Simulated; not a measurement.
zinc blende GaSb, (001) cell, strained to InP -1.0% (held in plane at the lattice of InP strained by -1 %): strain -5.05 and -5.05 % in plane, +4.17 % along the normal after relaxing.

```xyz
4
Lattice="4.1726 0.0000 0.0000 0.0000 4.1726 0.0000 0.0000 0.0000 6.4743" Properties=species:S:1:pos:R:3 pbc="T T T"
Ga     0.0000     0.0000     0.0000
Sb     2.0863     0.0000     1.6186
Ga     2.0863     2.0863     3.2371
Sb     0.0000     2.0863     4.8557
```

Levels used, each named beside its values: PBE (plane waves to 420 eV, PAW); r2SCAN (plane waves to 500 eV, PAW); PBE with spin-orbit coupling (plane waves to 420 eV, PAW); HSE06 (plane waves to 420 eV, PAW); HSE06 with spin-orbit coupling (plane waves to 420 eV, PAW). Geometries and values that name no level are of the first. Values not marked SOC have no spin–orbit coupling. Its k-point mesh 8×8×5, Fermi–Dirac width 0.01 eV. HSE06 ran on meshes of its own (5×5×3, 4×4×3); its edges and gaps are taken over the mesh and over extra points off it, mostly where PBE has its edges.

All levels ran on one geometry.

```tsv
level	mesh	gap (eV)	valence edge over the mean potential (eV)	conduction edge (eV)
PBE	8×8×5	under 0.05	–	–
r2SCAN	8×8×5	0.29	2.76	3.05
HSE06	5×5×3	0.65	2.61	3.26
PBE+SOC	8×8×5	closed, bands overlapping by 0.1	–	–
HSE06+SOC	4×4×3	0.42	2.86	3.28
```
